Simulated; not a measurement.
The starting structures come from a database of crystals and need not be the phases stable at ambient conditions.

By LDA and PBEsol, the system below comes out a metal.

Data:

```
AlTi
1.0
    4.49587     0.00000     0.00000
   -2.24793     3.89354     0.00000
    2.24793     1.29785     1.83543
Ti Al
1 1
Direct
  0.00000   0.00000   0.00000
  0.00000   0.50000   0.50000
```

Space group of this cell: Pm-3m, CsCl type. The cell is taken as given; by PBEsol its mean pressure is -2.4 GPa.

G/A is the ballistic conductance of the perfect crystal per cross-sectional area, without any scattering. The current runs along the normal of the first two printed vectors, the (111) plane. All runs by the program, plane waves and PAW, without spin-orbit coupling; the base is PBEsol.

```
run                                                      mean pressure (GPa)  G/A, both spins (10¹⁵ S/m²)
-------------------------------------------------------  -------------------  ---------------------------
base                                                                    -2.4                         0.90
all lengths scaled by 0.98                                               5.0                   (withheld)
all lengths scaled by 1.02                                              -8.2                         0.89
lda in place of pbesol                                                  -5.9                         0.91
lengths across the current scaled by 0.98, ions clamped                  2.4                   (withheld)
lengths across the current scaled by 1.02, ions clamped                 -6.4                         0.84
lengths along the current scaled by 0.97, ions clamped                   1.2                         0.84
lengths along the current scaled by 1.03, ions clamped                  -5.4                   (withheld)
```

**Question.** What belongs in the gaps?

**Answer.** 
- all lengths scaled by 0.98, G/A, both spins (10¹⁵ S/m²): 0.92
- lengths across the current scaled by 0.98, ions clamped, G/A, both spins (10¹⁵ S/m²): 0.95
- lengths along the current scaled by 1.03, ions clamped, G/A, both spins (10¹⁵ S/m²): 0.98
